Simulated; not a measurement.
## Report: zincblende GaN (F-43m), biaxial stress in the (001) plane

Cell and atoms are relaxed with PBEsol to each stress (compression positive); bands and masses by r2SCAN with spin-orbit coupling, rigid bands (plane waves, PAW). Strains are changes of length against the unloaded cell.

```cif
data_GaN
_chemical_formula_sum 'Ga1 N1'
_space_group_name_H-M_alt 'P 1'
_space_group_IT_number 1
_cell_length_a 3.18065
_cell_length_b 3.18065
_cell_length_c 3.18065
_cell_angle_alpha 60.000
_cell_angle_beta 60.000
_cell_angle_gamma 60.000
loop_
_space_group_symop_operation_xyz
  'x, y, z'
loop_
_atom_site_label
_atom_site_type_symbol
_atom_site_fract_x
_atom_site_fract_y
_atom_site_fract_z
_atom_site_occupancy
Ga1 Ga 0.00000 0.00000 0.00000 1
N1 N 0.25000 0.25000 0.25000 1
```

```tsv
stress (GPa)	strain [001] (%)	strain [100] (%)	gap (eV)	mₑ* [001]	mₑ* [100]	mₕ* [001]	mₕ* [100]
-16.00	-9.67	8.01	1.337	0.128	0.160	0.20	1.01
-12.00	-6.60	5.62	1.555	0.144	0.167	0.24	0.97
-8.00	-4.00	3.50	1.766	0.159	0.173	0.32	0.96
-4.00	-1.83	1.64	1.970	0.171	0.178	0.54	0.94
0	0	0	2.166	0.182	0.182	0.96	0.96
4.00	1.57	-1.47	2.208	0.192	0.186	0.96	0.73
8.00	2.93	-2.80	2.244	0.20	0.190	0.93	0.65
12.00	4.15	-4.02	2.273	0.21	0.193	0.91	0.62
```

[001] is the normal of the loaded plane; [010] strains as [100]. Masses are conductivity masses at 300 K in electron masses.

### Question
From the two loads next to zero, find the biaxial modulus and the ratio of out-of-plane to in-plane strain.

### Answer
Between -4.00 and 4.00 GPa the strain along [100] changes by -3.11 % and that along [001] by 3.40 %. The modulus is 8.00/0.0311 = 260 GPa and the ratio of the strains 1.09 (PBEsol, atoms relaxed). For a cubic (001) plane the ratio is 2C₁₂/C₁₁ and the modulus C₁₁ + C₁₂ − 2C₁₂²/C₁₁, which gives C₁₁ ≈ 270 GPa and C₁₂ ≈ 148 GPa.

### Question
Is the response still linear at the largest tension?

### Answer
The modulus predicts 6.22 % at -16.00 GPa; the table has 8.01 %, so the crystal is softer there.

### Question
How fast does the gap move on either side of zero load?

### Answer
Under tension, (1.970 − 2.166) eV over -4.00 GPa = 49 meV/GPa, or about -12 eV per unit strain; under compression, (2.208 − 2.166) eV over 4.00 GPa = 11 meV/GPa, or about -2.9 eV per unit strain. The two slopes part by 38 meV/GPa; gaps are resolved to about 0.01 eV, which allows 5 meV/GPa, so they differ.

### Question
Take the carrier density and the relaxation time as fixed, so that ρ ∝ m*. What gauge factor (Δρ/ρ)/ε follows for current along [100] at the loads next to zero?

### Answer
holes at 4.00 GPa: (0.73/0.96 − 1)/-0.0147 ≈ 16. These are means over a finite load; the small-strain gauge factor differs, most where the load has already emptied the upper valleys or bands. Carriers and loads whose mass moves by under 12 % aren't resolved and aren't listed. The change of shape, which adds a term of order 1 to 2, and that of the scattering between valleys or bands are left out.

Masses are those of dilute carriers in rigid bands with one relaxation time, without polarons. Third decimals of gaps are kept for the arithmetic. Every relaxation keeps the zincblende phase (space group I-4m2 under this load), so a transition, a distortion that breaks the symmetry or fracture can't show.

GaN (F-43m) is not the form stable at room temperature and pressure; it is a metastable, high-pressure, high- or low-temperature or hypothetical form.
